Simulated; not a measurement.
Ir: response to strain

The reference is Ir in the fcc (Cu type) structure (space group Fm-3m, No. 225; a = 3.871 Å; relaxed with 0.1 eV smearing). Axes: x, y, z lie along the cube axes.

Strains are applied to the cell and any free atomic positions relax; under biaxial strain the out-of-plane vector relaxes too.

Calculations: plane-wave PAW DFT at the PBE level (unnamed code 420 eV), no SOC, earlier PAW set.

Candidates:
(a) uniaxial strain ε_zz = +3.58 %
(b) biaxial strain −3.74 %, plane normal [001], relaxed out of plane
(c) tensor shear ε_xz = +0.53 %

Notes on the quantities. energy relative to the base: free energy F.

Task: Order them by energy relative to the base, lowest first.

Result: (c) tensor shear ε_xz = +0.53 % (+1.3 meV/atom), (a) uniaxial strain ε_zz = +3.58 % (+31 meV/atom), (b) biaxial strain −3.74 %, plane normal [001], relaxed out of plane (+90 meV/atom)

No phonon test of stability was made. All final runs are without spin polarisation.
